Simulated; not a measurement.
Cell and atoms of amorphous Zr$_{20}$O$_{43}$La$_{2}$: The frame is taken from the quench, at a set temperature of 300 K (mean kinetic temperature of the stretch 313 K), run with the CHGNet potential and a short-range wall. O atoms were pushed apart under 1.9 Å during the dynamics, to hinder bonds among them. The volume is set by the preparation, not predicted. It is a model cell: composition and starting density were chosen by hand, and all elements were melted together. The stretch lasted under a few ps.

```
CELL_PARAMETERS angstrom
      9.48660     0.00000     0.00000
      0.00000     9.48660     0.00000
      0.00000     0.00000     9.48660
ATOMIC_POSITIONS crystal
  Zr 0.79321 0.42180 0.47384
  Zr 0.84309 0.13202 0.00649
  Zr 0.63722 0.73155 0.57594
  Zr 0.93661 0.03516 0.62059
  Zr 0.54546 0.97829 0.79102
  Zr 0.51105 0.12541 0.13555
  Zr 0.15698 0.53692 0.48296
  Zr 0.30891 0.21332 0.66652
  Zr 0.90621 0.81971 0.91164
  Zr 0.21231 0.67260 0.12390
  Zr 0.85545 0.81632 0.29229
  Zr 0.47849 0.45304 0.34180
  Zr 0.32014 0.37826 0.98519
  Zr 0.21416 0.80353 0.69862
  Zr 0.55978 0.71716 0.01679
  Zr 0.65742 0.38286 0.81833
  Zr 0.39168 0.84436 0.36632
  Zr 0.17837 0.99934 0.00270
  Zr 0.65013 0.08337 0.44691
  Zr 0.03411 0.45277 0.81441
  O  0.75106 0.95379 0.87549
  O  0.97296 0.24385 0.15074
  O  0.19810 0.74905 0.47326
  O  0.91778 0.61099 0.89058
  O  0.24860 0.89030 0.19395
  O  0.70730 0.96459 0.62277
  O  0.81598 0.21712 0.55771
  O  0.19006 0.29174 0.81810
  O  0.12828 0.48059 0.02463
  O  0.30131 0.36082 0.49567
  O  0.62640 0.17823 0.94296
  O  0.90834 0.98852 0.40830
  O  0.48255 0.95221 0.00883
  O  0.50165 0.13691 0.64351
  O  0.14440 0.79314 0.93853
  O  0.36627 0.59697 0.98525
  O  0.41780 0.86413 0.61145
  O  0.96107 0.94392 0.10213
  O  0.43800 0.36607 0.79170
  O  0.86092 0.31806 0.87676
  O  0.74004 0.77401 0.11265
  O  0.44684 0.06282 0.34070
  O  0.44498 0.69502 0.21610
  O  0.46359 0.34153 0.14697
  O  0.12713 0.12574 0.56703
  O  0.26820 0.17738 0.09124
  O  0.81546 0.67036 0.45376
  O  0.58480 0.29976 0.43970
  O  0.62551 0.87063 0.38110
  O  0.47780 0.63738 0.48668
  O  0.00413 0.68440 0.19384
  O  0.70356 0.11276 0.21126
  O  0.00607 0.04778 0.86561
  O  0.59122 0.75760 0.79787
  O  0.28831 0.00551 0.81307
  O  0.25609 0.50975 0.27724
  O  0.64803 0.51497 0.97214
  O  0.19652 0.59263 0.71340
  O  0.99531 0.43158 0.35149
  O  0.69111 0.49321 0.29960
  O  0.98902 0.46219 0.60581
  O  0.69072 0.51021 0.64923
  O  0.00213 0.84024 0.68827
  La 0.12987 0.22126 0.31501
  La 0.87480 0.48654 0.12772
```

All values below come from PBE, scalar-relativistic without spin-orbit coupling (plane waves to 420 eV, PAW). Sampling: the zone centre alone; Fermi-Dirac width 0.02 eV; no spin polarisation.

Problem. What static pressure (without the ions' kinetic part) does the frame have on this sampling and cutoff?

Solution. -3.78 GPa

Problem. Give the DFT forces beside those of the CHGNet potential, and the mean absolute difference of the components.

Solution. 
```json
[
 {"atom": "Zr1", "Fx": "1.03", "Fy": "0.42", "Fz": "1.07", "Fx CHGNet": "1.11", "Fy CHGNet": "0.30", "Fz CHGNet": "0.86"},
 {"atom": "Zr2", "Fx": "0.30", "Fy": "-0.74", "Fz": "0.82", "Fx CHGNet": "0.18", "Fy CHGNet": "-0.28", "Fz CHGNet": "0.77"},
 {"atom": "Zr3", "Fx": "0.07", "Fy": "-0.36", "Fz": "-0.03", "Fx CHGNet": "0.50", "Fy CHGNet": "-0.04", "Fz CHGNet": "0.19"},
 {"atom": "Zr4", "Fx": "0.38", "Fy": "0.88", "Fz": "-0.34", "Fx CHGNet": "0.29", "Fy CHGNet": "1.05", "Fz CHGNet": "-0.23"},
 {"atom": "Zr5", "Fx": "-0.42", "Fy": "0.54", "Fz": "-0.47", "Fx CHGNet": "-0.39", "Fy CHGNet": "0.53", "Fz CHGNet": "-0.33"},
 {"atom": "Zr6", "Fx": "-0.44", "Fy": "0.14", "Fz": "-0.17", "Fx CHGNet": "-0.74", "Fy CHGNet": "0.00", "Fz CHGNet": "-0.42"},
 {"atom": "Zr7", "Fx": "-0.35", "Fy": "-0.36", "Fz": "0.23", "Fx CHGNet": "-0.27", "Fy CHGNet": "-0.49", "Fz CHGNet": "-0.09"},
 {"atom": "Zr8", "Fx": "-0.03", "Fy": "0.56", "Fz": "-0.84", "Fx CHGNet": "0.17", "Fy CHGNet": "0.24", "Fz CHGNet": "-0.82"},
 {"atom": "Zr9", "Fx": "1.57", "Fy": "0.66", "Fz": "1.23", "Fx CHGNet": "1.46", "Fy CHGNet": "0.43", "Fz CHGNet": "0.85"},
 {"atom": "Zr10", "Fx": "0.82", "Fy": "-0.24", "Fz": "0.43", "Fx CHGNet": "0.72", "Fy CHGNet": "-0.22", "Fz CHGNet": "0.47"},
 {"atom": "Zr11", "Fx": "-0.02", "Fy": "0.10", "Fz": "0.09", "Fx CHGNet": "-0.03", "Fy CHGNet": "0.20", "Fz CHGNet": "0.17"},
 {"atom": "Zr12", "Fx": "-0.38", "Fy": "0.93", "Fz": "0.07", "Fx CHGNet": "-0.69", "Fy CHGNet": "0.89", "Fz CHGNet": "0.12"},
 {"atom": "Zr13", "Fx": "0.02", "Fy": "1.27", "Fz": "-1.10", "Fx CHGNet": "0.18", "Fy CHGNet": "0.96", "Fz CHGNet": "-0.96"},
 {"atom": "Zr14", "Fx": "0.87", "Fy": "-0.63", "Fz": "-0.19", "Fx CHGNet": "0.90", "Fy CHGNet": "-0.23", "Fz CHGNet": "-0.01"},
 {"atom": "Zr15", "Fx": "-1.06", "Fy": "-0.86", "Fz": "0.05", "Fx CHGNet": "-1.07", "Fy CHGNet": "-0.59", "Fz CHGNet": "-0.25"},
 {"atom": "Zr16", "Fx": "-1.66", "Fy": "0.09", "Fz": "-0.18", "Fx CHGNet": "-1.59", "Fy CHGNet": "-0.36", "Fz CHGNet": "-0.35"},
 {"atom": "Zr17", "Fx": "0.49", "Fy": "-0.75", "Fz": "0.53", "Fx CHGNet": "0.10", "Fy CHGNet": "-0.57", "Fz CHGNet": "0.51"},
 {"atom": "Zr18", "Fx": "-0.36", "Fy": "0.10", "Fz": "-0.04", "Fx CHGNet": "-0.05", "Fy CHGNet": "0.21", "Fz CHGNet": "0.17"},
 {"atom": "Zr19", "Fx": "-0.25", "Fy": "1.28", "Fz": "0.35", "Fx CHGNet": "-0.13", "Fy CHGNet": "1.17", "Fz CHGNet": "0.29"},
 {"atom": "Zr20", "Fx": "0.64", "Fy": "0.31", "Fz": "-1.48", "Fx CHGNet": "0.70", "Fy CHGNet": "-0.02", "Fz CHGNet": "-1.08"},
 {"atom": "O21", "Fx": "0.78", "Fy": "0.60", "Fz": "0.89", "Fx CHGNet": "0.49", "Fy CHGNet": "0.56", "Fz CHGNet": "0.80"},
 {"atom": "O22", "Fx": "-1.55", "Fy": "-0.62", "Fz": "-1.71", "Fx CHGNet": "-1.25", "Fy CHGNet": "-0.56", "Fz CHGNet": "-1.41"},
 {"atom": "O23", "Fx": "0.33", "Fy": "0.40", "Fz": "-0.07", "Fx CHGNet": "0.22", "Fy CHGNet": "0.48", "Fz CHGNet": "0.00"},
 {"atom": "O24", "Fx": "-0.61", "Fy": "0.11", "Fz": "0.05", "Fx CHGNet": "-0.84", "Fy CHGNet": "-0.04", "Fz CHGNet": "0.17"},
 {"atom": "O25", "Fx": "-0.27", "Fy": "-0.25", "Fz": "0.11", "Fx CHGNet": "-0.13", "Fy CHGNet": "-0.22", "Fz CHGNet": "0.18"},
 {"atom": "O26", "Fx": "0.31", "Fy": "-0.88", "Fz": "-0.24", "Fx CHGNet": "0.43", "Fy CHGNet": "-0.92", "Fz CHGNet": "-0.13"},
 {"atom": "O27", "Fx": "0.00", "Fy": "-0.31", "Fz": "-0.21", "Fx CHGNet": "0.04", "Fy CHGNet": "-0.40", "Fz CHGNet": "-0.06"},
 {"atom": "O28", "Fx": "-1.22", "Fy": "0.76", "Fz": "1.30", "Fx CHGNet": "-1.31", "Fy CHGNet": "0.71", "Fz CHGNet": "1.29"},
 {"atom": "O29", "Fx": "0.06", "Fy": "-0.52", "Fz": "-0.79", "Fx CHGNet": "-0.22", "Fy CHGNet": "-0.44", "Fz CHGNet": "-0.53"},
 {"atom": "O30", "Fx": "-0.60", "Fy": "0.09", "Fz": "0.20", "Fx CHGNet": "-0.42", "Fy CHGNet": "0.18", "Fz CHGNet": "-0.02"},
 {"atom": "O31", "Fx": "0.18", "Fy": "0.72", "Fz": "-0.44", "Fx CHGNet": "0.17", "Fy CHGNet": "0.62", "Fz CHGNet": "-0.53"},
 {"atom": "O32", "Fx": "-0.24", "Fy": "-0.16", "Fz": "0.49", "Fx CHGNet": "-0.01", "Fy CHGNet": "-0.14", "Fz CHGNet": "0.37"},
 {"atom": "O33", "Fx": "0.15", "Fy": "-1.47", "Fz": "-0.07", "Fx CHGNet": "0.01", "Fy CHGNet": "-1.45", "Fz CHGNet": "0.06"},
 {"atom": "O34", "Fx": "0.66", "Fy": "-0.71", "Fz": "0.30", "Fx CHGNet": "0.87", "Fy CHGNet": "-0.72", "Fz CHGNet": "0.00"},
 {"atom": "O35", "Fx": "0.24", "Fy": "-0.25", "Fz": "-0.58", "Fx CHGNet": "0.02", "Fy CHGNet": "-0.22", "Fz CHGNet": "-0.64"},
 {"atom": "O36", "Fx": "0.44", "Fy": "-0.02", "Fz": "-0.05", "Fx CHGNet": "0.48", "Fy CHGNet": "-0.09", "Fz CHGNet": "-0.17"},
 {"atom": "O37", "Fx": "0.02", "Fy": "0.23", "Fz": "-0.24", "Fx CHGNet": "-0.03", "Fy CHGNet": "0.16", "Fz CHGNet": "-0.20"},
 {"atom": "O38", "Fx": "-0.52", "Fy": "0.54", "Fz": "-0.78", "Fx CHGNet": "-0.42", "Fy CHGNet": "0.59", "Fz CHGNet": "-0.66"},
 {"atom": "O39", "Fx": "0.38", "Fy": "-0.50", "Fz": "1.37", "Fx CHGNet": "0.37", "Fy CHGNet": "-0.21", "Fz CHGNet": "0.96"},
 {"atom": "O40", "Fx": "0.53", "Fy": "-0.06", "Fz": "0.45", "Fx CHGNet": "0.78", "Fy CHGNet": "-0.06", "Fz CHGNet": "0.33"},
 {"atom": "O41", "Fx": "0.00", "Fy": "-0.79", "Fz": "-0.65", "Fx CHGNet": "0.13", "Fy CHGNet": "-0.67", "Fz CHGNet": "-0.58"},
 {"atom": "O42", "Fx": "-0.57", "Fy": "-0.37", "Fz": "-0.30", "Fx CHGNet": "-0.56", "Fy CHGNet": "-0.18", "Fz CHGNet": "-0.09"},
 {"atom": "O43", "Fx": "0.10", "Fy": "0.79", "Fz": "-0.20", "Fx CHGNet": "0.34", "Fy CHGNet": "0.52", "Fz CHGNet": "-0.19"},
 {"atom": "O44", "Fx": "0.48", "Fy": "0.13", "Fz": "0.52", "Fx CHGNet": "0.41", "Fy CHGNet": "0.30", "Fz CHGNet": "0.49"},
 {"atom": "O45", "Fx": "-0.06", "Fy": "-0.54", "Fz": "-0.14", "Fx CHGNet": "-0.17", "Fy CHGNet": "-0.29", "Fz CHGNet": "-0.29"},
 {"atom": "O46", "Fx": "0.28", "Fy": "-0.25", "Fz": "-0.31", "Fx CHGNet": "0.07", "Fy CHGNet": "-0.01", "Fz CHGNet": "0.19"},
 {"atom": "O47", "Fx": "0.15", "Fy": "0.96", "Fz": "0.08", "Fx CHGNet": "0.17", "Fy CHGNet": "0.78", "Fz CHGNet": "0.10"},
 {"atom": "O48", "Fx": "0.45", "Fy": "0.15", "Fz": "-0.35", "Fx CHGNet": "0.47", "Fy CHGNet": "0.18", "Fz CHGNet": "-0.24"},
 {"atom": "O49", "Fx": "0.02", "Fy": "-0.60", "Fz": "0.29", "Fx CHGNet": "0.08", "Fy CHGNet": "-0.73", "Fz CHGNet": "0.15"},
 {"atom": "O50", "Fx": "-0.13", "Fy": "-0.94", "Fz": "-1.28", "Fx CHGNet": "-0.47", "Fy CHGNet": "-0.97", "Fz CHGNet": "-1.15"},
 {"atom": "O51", "Fx": "-0.16", "Fy": "0.27", "Fz": "0.70", "Fx CHGNet": "-0.31", "Fy CHGNet": "0.19", "Fz CHGNet": "0.56"},
 {"atom": "O52", "Fx": "0.43", "Fy": "-0.17", "Fz": "0.22", "Fx CHGNet": "0.67", "Fy CHGNet": "-0.12", "Fz CHGNet": "0.19"},
 {"atom": "O53", "Fx": "-0.66", "Fy": "0.62", "Fz": "0.16", "Fx CHGNet": "-0.78", "Fy CHGNet": "0.39", "Fz CHGNet": "0.06"},
 {"atom": "O54", "Fx": "-0.23", "Fy": "-0.05", "Fz": "0.51", "Fx CHGNet": "-0.35", "Fy CHGNet": "-0.22", "Fz CHGNet": "0.44"},
 {"atom": "O55", "Fx": "0.53", "Fy": "-0.05", "Fz": "-0.57", "Fx CHGNet": "0.44", "Fy CHGNet": "-0.02", "Fz CHGNet": "-0.56"},
 {"atom": "O56", "Fx": "0.13", "Fy": "0.10", "Fz": "0.53", "Fx CHGNet": "0.10", "Fy CHGNet": "-0.09", "Fz CHGNet": "0.55"},
 {"atom": "O57", "Fx": "0.04", "Fy": "0.50", "Fz": "0.26", "Fx CHGNet": "0.25", "Fy CHGNet": "0.77", "Fz CHGNet": "0.69"},
 {"atom": "O58", "Fx": "-0.03", "Fy": "0.28", "Fz": "-0.32", "Fx CHGNet": "0.10", "Fy CHGNet": "0.09", "Fz CHGNet": "-0.36"},
 {"atom": "O59", "Fx": "-0.40", "Fy": "-0.25", "Fz": "0.61", "Fx CHGNet": "-0.28", "Fy CHGNet": "-0.22", "Fz CHGNet": "0.55"},
 {"atom": "O60", "Fx": "-0.18", "Fy": "-0.14", "Fz": "-0.76", "Fx CHGNet": "-0.32", "Fy CHGNet": "-0.02", "Fz CHGNet": "-1.01"},
 {"atom": "O61", "Fx": "-0.25", "Fy": "-0.22", "Fz": "0.56", "Fx CHGNet": "-0.48", "Fy CHGNet": "-0.29", "Fz CHGNet": "0.35"},
 {"atom": "O62", "Fx": "0.21", "Fy": "-0.17", "Fz": "-0.24", "Fx CHGNet": "0.10", "Fy CHGNet": "0.09", "Fz CHGNet": "-0.21"},
 {"atom": "O63", "Fx": "-0.45", "Fy": "0.12", "Fz": "0.29", "Fx CHGNet": "-0.55", "Fy CHGNet": "-0.20", "Fz CHGNet": "0.29"},
 {"atom": "La64", "Fx": "-0.01", "Fy": "-0.11", "Fz": "0.35", "Fx CHGNet": "0.10", "Fy CHGNet": "-0.07", "Fz CHGNet": "0.28"},
 {"atom": "La65", "Fx": "0.04", "Fy": "-0.30", "Fz": "0.02", "Fx CHGNet": "0.23", "Fy CHGNet": "-0.22", "Fz CHGNet": "0.10"}
]
```
(forces in eV/Å)
Mean absolute difference 0.143 eV/Å against an r.m.s. DFT component of 0.58 eV/Å.
